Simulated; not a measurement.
## Response to strain in Rh

Start from Rh in the fcc (Cu type) structure (space group Fm-3m, No. 225; a = 3.8322 Å; relaxed with 0.1 eV smearing). Axes: x, y, z lie along the cube axes.

Strains are applied to the cell and any free atomic positions relax; under stress the whole cell relaxes.

Level of theory: PBE, scalar-relativistic without spin-orbit coupling, earlier PAW set.

Notes on the quantities. energy relative to the base: free energy F.

```json
[
 {"variant": "base", "energy relative to the base": "0 meV/atom", "shortest interatomic distance": "2.710 Å", "space group": "Fm-3m (No. 225)"},
 {"variant": "isotropic strain −2.08 %", "energy relative to the base": "…", "shortest interatomic distance": "2.653 Å", "space group": "Fm-3m (No. 225)"},
 {"variant": "uniaxial strain ε_zz = +2.20 %", "energy relative to the base": "…", "shortest interatomic distance": "2.710 Å", "space group": "I4/mmm (No. 139)"},
 {"variant": "uniaxial stress, 0.5 GPa compression along z", "energy relative to the base": "0.0 meV/atom", "shortest interatomic distance": "2.708 Å", "space group": "I4/mmm (No. 139)"}
]
```

**Question.** Complete the table.

**Answer.** 
- isotropic strain −2.08 %, energy relative to the base: +48 meV/atom
- uniaxial strain ε_zz = +2.20 %, energy relative to the base: +8.2 meV/atom

Stability under load was not tested beyond the relaxation. All final runs are without spin polarisation. Rh lies near a magnetic instability that expansion can trigger; it was not tested.
